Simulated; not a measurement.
**Input and output of a self-consistent single point for ZrRh₃ (Pm-3m, 4 atoms in the cell) (unnamed code)**

Computed with LDA (PW92), PAW files made with PBE (plane waves; the unnamed code).

This input was run:

Unnamed-code input:
```yaml
crystal:
  lattice:
    - [3.93411000, 0.00000000, 0.00000000]
    - [0.00000000, 3.93411000, 0.00000000]
    - [0.00000000, 0.00000000, 3.93411000]
  atoms:
    - { symbol: Zr, position: [0.00000000, 0.00000000, 0.00000000] }
    - { symbol: Rh, position: [0.50000000, 0.50000000, 0.00000000] }
    - { symbol: Rh, position: [0.00000000, 0.50000000, 0.50000000] }
    - { symbol: Rh, position: [0.50000000, 0.00000000, 0.50000000] }
kpoints:
  mp_grid:
    grid: [6, 6, 6]
hamiltonian:
  xc: lda
  pseudopotentials:
    paw: { folder: ./paw }
    kind: paw
scf:
  occupations:
    method: fermi_dirac
    width: 0.05 eV
output:
  forces: true
  eigenvalues: true
  stress: true
```

The program printed (abridged):

```
WARN basis.ecutwfc = 420 eV, the default
WARN dft: RAYON_NUM_THREADS=1 ignored (pool sized by the plan → 1); use --threads N
Pseudopotentials: kind: paw
Pseudopotential: Zr, paw, valence charge 12
Pseudopotential: Rh, paw, valence charge 17
Crystal: 4 atoms, lattice volume = 60.889 Å³
Basis set: ecut = 420 eV, 1213 PW (Γ)
Bands: 38, of which v1, the nominal top of the filled ones, is band 32 counted from 1 (31 counted from 0)
Symmetry: 48 space group operations
Space group: Pm-3m (ITA 221), of the structure as read, at distance tolerance 3.9e-5 Å
k-points: 20 of 216
PAW frozen core: Zr, regenerated for the run's functional, and the local potential with it
PAW frozen core: Rh, regenerated for the run's functional, and the local potential with it
Initial density: superposition of atomic densities (chi_scale 0.1, normalization cell, long waves kept (reshape's long-wave potential 0.00 eV rms))
Initial wavefunctions: pseudopotential atomic-orbital guess
Eigensolver: davidson
Functional: x = slater, c = lda
SCF iter   1: F=—  HF=-22925.491247 eV  |F-HF|=—  |Δ(HF+E_count)|=         —  Δρ=2.52e-1  dr2=6.92e1  ethr=3.10e-3  ⟨swp⟩=5.7  Hψ=2488  notcnv=0
all-band conjugate gradients solve this SCF's bands
preconditioner: auto → Kerker (q_TF=auto, 2.744 Å⁻¹)
SCF iter   2: F=—  HF=-22918.549315 eV  |F-HF|=—  |Δ(HF+E_count)|=    6.94e0  Δρ=1.18e-1  dr2=1.72e1  ethr=3.10e-3  ⟨swp⟩=2.1  Hψ=1598  notcnv=0  defer=7
SCF iter   3: F=—  HF=-22916.473249 eV  |F-HF|=—  |Δ(HF+E_count)|=    2.08e0  Δρ=2.31e-2  dr2=7.02e-1  ethr=3.10e-3  ⟨swp⟩=2.4  Hψ=1331  notcnv=0  defer=9
SCF iter   4: F=—  HF=-22916.320946 eV  |F-HF|=—  |Δ(HF+E_count)|=   1.52e-1  Δρ=6.94e-3  dr2=3.75e-2  ethr=1.11e-3  ⟨swp⟩=2.5  Hψ=1373  notcnv=0  defer=14
SCF iter   5: F=—  HF=-22916.317338 eV  |F-HF|=—  |Δ(HF+E_count)|=   3.61e-3  Δρ=2.05e-3  dr2=4.03e-3  ethr=5.95e-5  ⟨swp⟩=2.5  Hψ=1274  notcnv=0  defer=14
SCF iter   6: F=—  HF=-22916.316075 eV  |F-HF|=—  |Δ(HF+E_count)|=   1.26e-3  Δρ=3.63e-4  dr2=9.80e-5  ethr=6.40e-6  ⟨swp⟩=2.0  Hψ=1047  notcnv=0  defer=14
SCF iter   7: F=—  HF=-22916.316046 eV  |F-HF|=—  |Δ(HF+E_count)|=   2.89e-5  Δρ=4.87e-5  dr2=1.65e-6  ethr=1.55e-7  ⟨swp⟩=2.0  Hψ=1181  notcnv=0  defer=14
SCF iter   8: F=-22916.316046 eV  HF=-22916.316046 eV  |F-HF|=3.68e-8  |Δ(HF+E_count)|=   1.04e-7  Δρ=9.59e-6  dr2=6.43e-8  ethr=1.59e-10  ⟨swp⟩=8.0  Hψ=3290  notcnv=0
SCF 1 converged in 8 iterations: F = -22916.316046 eV  dr2 = 6.43e-8
SCF converged after 8 iterations
Free energy (F): -22916.316046 eV
Harris-Foulkes:  -22916.316046 eV  (|F-HF|=3.68e-8)
Internal energy: -22916.288010 eV  (E = F + TS)
E sigma→0 (E₀):  -22916.302028 eV
Entropy (-TS):   -0.028035 eV (-7.009 meV/atom)
Fermi energy:    19.920179 eV
--- Per-component energies (eV) ---
  E_band       = -378.781802
  E_kinetic    = 1932.697917
  E_local      = -5379.621296  (includes V_loc(G=0)·N_el)
  E_nonlocal   = 991.851230
  E_hartree    = 1997.922672
  E_xc         = -757.686546
  E_vxc        = -943.801154  (∫ρ·V_xc dr)
  E_paw        = -13300.581706  (= ΣΔE_a)
  E_vpaw       = -975.751807  (= ΣTr[D̂ρ^β])
  E_aug_tail   = 0.000193  (compensation charges beyond the density's cutoff)
  E_ewald      = -8403.108320
  E_core_change = 2.237846  (= ΣΔE_core)
  E_smearing   = -0.028035  (= −TS)
  E_closure    = 0.000000  (closes the sum)
  Σ components = -22916.316046   (vs F -22916.316046, Δ=0.00e0)
--- Forces (eV/Å), atoms counted from 1 ---
  atom   1  Zr     0.00000000    -0.00000000     0.00000000
   [... zero for the other atoms too ...]
  max |Σ_I F_I| component: 6.11e-29 eV/Å
--- Stress (GPa, compression-positive) ---
      -10.234463       0.000000       0.000000
        0.000000     -10.234463      -0.000000
       -0.000000      -0.000000     -10.234463
  P = ⅓ Tr σ = -10.2345 GPa (-102.345 kbar)
  The stress holds the Pulay correction. Without it, at fixed plane waves, as pw.x and ABINIT print it: P = -10.2931 GPa
--- Band table (eV; the first three rows and the last of 20) ---
  k-point 0: bands = ["-58.1747", "-58.1006", "-58.1006", "-28.3604", "-26.2722", "-26.2722", "-26.2722", "-26.0707", "-26.0707", "-26.0707", "-25.9060", "-25.9060", "-25.9060", "-6.4731", "-6.4731", "-6.4731", "12.9389", "14.4982", "14.4982", [...]
  k-point 1: bands = ["-58.1703", "-58.1050", "-58.1006", "-28.3659", "-26.2584", "-26.2584", "-26.2450", "-26.0750", "-26.0750", "-26.0721", "-25.9276", "-25.9156", "-25.9156", "-6.5033", "-6.4783", "-6.4783", "13.3067", "14.7304", "14.7659", [...]
  k-point 2: bands = ["-58.1590", "-58.1163", "-58.1005", "-28.3768", "-26.2251", "-26.2251", "-26.1742", "-26.0889", "-26.0889", "-26.0747", "-25.9875", "-25.9354", "-25.9354", "-6.5631", "-6.4887", "-6.4887", "14.2797", "15.2246", "15.4445", [...]
  k-point 19: bands = ["-58.1250", "-58.1250", "-58.1250", "-28.3520", "-26.3528", "-26.2631", "-26.2631", "-26.2631", "-25.9475", "-25.9475", "-25.9475", "-25.8997", "-25.8997", "-6.5250", "-6.5250", "-6.5250", "14.7139", "14.7139", "14.7139", [...]
```

The run converged in 8 iterations.

The starting cell comes from a database of computed structures (which also holds hypothetical and non-ambient phases and stackings), without a prior relaxation at this level. Spin polarisation is off. With a pressure of about -10 GPa the cell is away from its equilibrium volume at this level. The unnamed code's pressure includes its estimate of the finite-basis (Pulay) stress.
